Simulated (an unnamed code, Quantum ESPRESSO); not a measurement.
# Code comparison for PdIn (Pm-3m, 2 atoms in the cell)

Zone-centre phonon calculation.

```yaml
crystal:
  lattice:
    - [3.25000, 0.00000, 0.00000]
    - [0.00000, 3.25000, 0.00000]
    - [0.00000, 0.00000, 3.25000]
  atoms:
    - { symbol: In, position: [0.50000, 0.50000, 0.50000] }
    - { symbol: Pd, position: [0.00000, 0.00000, 0.00000] }
```

Shared settings, as the unnamed code writes them: kpoints.mp_grid.grid = 8 8 8; scf.occupations.method = fermi_dirac; scf.occupations.width = 0.0073 Ry. Potentials and cutoffs stand in the table.

```csv
code,model,highest zone-centre frequency (cm⁻¹),cutoff
unnamed code,"PBE, default PAW files",152,30.9 Ry
Quantum ESPRESSO,"PBE, PseudoDojo stringent norm-conserving (PBE) pseudopotentials",153,85 Ry
```

On the unnamed code's run: spin polarisation is off.

Quantum ESPRESSO's frequency is the one after the acoustic sum rule is imposed; without it, the same run gives 152 cm⁻¹.

The starting cell has typed, rounded lattice constants, without a prior relaxation at this level.

Keys are those of the unnamed code.
